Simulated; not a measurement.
ZnSe: element substitutions

Start from ZnSe in the zinc blende structure (space group F-43m, No. 216; a = 5.6655 Å).

Each row replaces one element on all its sites; cell and atoms are relaxed.

The values are results of an electronic-structure code, r2SCAN, PAW, cutoff 500 eV, scalar-relativistic without spin-orbit coupling, not measurements.

Candidates:
(a) Se → S
(b) Zn → Cd
(c) Zn → Hg

Before the change:

```
Property   Result
--------  -------
Band gap  1.87 eV
```

Question: Order them by band gap, lowest first.

Answer: (c) Zn → Hg (zero), (b) Zn → Cd (1.04 eV), (a) Se → S (2.70 eV)

With Hg present, leaving out spin-orbit coupling can shift gaps and masses markedly. Relaxations keep the symmetry of their start, so a distortion to a lower symmetry or another phase is not found. A zero or small gap at this level can be the functional's error rather than a property of the material.
